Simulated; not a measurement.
Bader charge (e) of the atoms of the slab's upper half, from the top down, for a constructed model of the (111) surface of fcc Ag, a layer of Zn in place of the second plane (bottom of the slab: a bare face, its two planes held).

Method: PBE (plane waves to 420 eV, PAW).

Slab: 6 atoms, 11.7 Å thick at the start with caps and adatoms (thin: gaps and levels are the slab's own); k 15x15x1, smearing 0.1 eV, dipole-corrected; 2 atoms held, the rest relaxed; held to the start's symmetry, so lower structures may exist; no spin, no spin-orbit, no U. In PBE it lies 0.02 eV a 1x1 cell over the lowest computed structure of the same composition (a layer of Zn in place of the third plane).

### Question
The atoms and their depths (Å) are Ag6 0.00, Zn5 2.18, Ag4 4.36. Give the Bader charge (e) of each.

### Answer
Ag6 -0.13, Zn5 0.23, Ag4 -0.10.
